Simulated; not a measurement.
```yaml
crystal:
  lattice:
    - [3.31855, 0.00000, 0.00000]
    - [-1.65928, 2.87395, 0.00000]
    - [0.00000, 0.00000, 36.50694]
  atoms:
    - { symbol: Sc, position: [0.00000, 0.00000, 0.00106] }
    - { symbol: Sc, position: [0.33333, 0.66667, 0.07180] }
    - { symbol: Sc, position: [0.00000, 0.00000, 0.14286] }
    - { symbol: Sc, position: [0.33333, 0.66667, 0.21392] }
    - { symbol: Sc, position: [0.00000, 0.00000, 0.28466] }
    - { symbol: Sc, position: [0.33333, 0.66667, 0.35635] }
    - { symbol: Sc, position: [0.66667, 0.33333, 0.42936] }
    - { symbol: Sc, position: [0.00000, 0.00000, 0.50106] }
    - { symbol: Sc, position: [0.66667, 0.33333, 0.57180] }
    - { symbol: Sc, position: [0.00000, 0.00000, 0.64286] }
    - { symbol: Sc, position: [0.66667, 0.33333, 0.71392] }
    - { symbol: Sc, position: [0.00000, 0.00000, 0.78466] }
    - { symbol: Sc, position: [0.66667, 0.33333, 0.85635] }
    - { symbol: Sc, position: [0.33333, 0.66667, 0.92936] }
```

The numbers are results of PBE (plane waves to 420 eV, PAW), not measurements. No spin–orbit coupling. Its k-point mesh 27×27×3, Fermi–Dirac width 0.1 eV.

**Question.** This stack holds a planar fault. Which, and at what energy?

**Answer.** 2 × I2 fault in 2H of Sc, layers hhhhhcchhhhhcc; about 170 mJ/m² each.
